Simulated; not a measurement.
## LaBr₃ (P6₃/m, No. 176)

All values below come from PBE (plane waves, PAW).

Settings: plane-wave cutoff 520 eV, scalar-relativistic PAW data made under PBE.

Cell (relaxed at this level):

```cif
data_Br6La2
_chemical_formula_sum 'La2 Br6'
_space_group_name_H-M_alt 'P63/m'
_space_group_IT_number 176
_space_group_name_Hall '-P 6c'
_cell_length_a 8.14457
_cell_length_b 8.14457
_cell_length_c 4.50067
_cell_angle_alpha 90.000
_cell_angle_beta 90.000
_cell_angle_gamma 120.000
loop_
_atom_site_label
_atom_site_type_symbol
_atom_site_symmetry_multiplicity
_atom_site_Wyckoff_symbol
_atom_site_fract_x
_atom_site_fract_y
_atom_site_fract_z
_atom_site_occupancy
La1 La 2 c 0.33333 0.66667 0.25000 1
Br1 Br 6 h 0.38978 0.30174 0.25000 1
```

For LaBr₃ (P6₃/m, No. 176), the volume per atom comes out as 32.33 Å³/atom and the equilibrium lattice constant a comes out as 8.146 Å. The c axis length is 4.501 Å.

Note: the bulk modulus comes from volumes at which shape and atoms were relaxed.

Spin–orbit coupling is not included.

The computed numbers hold no vibrational or temperature effects.

The program is a first-principles code.
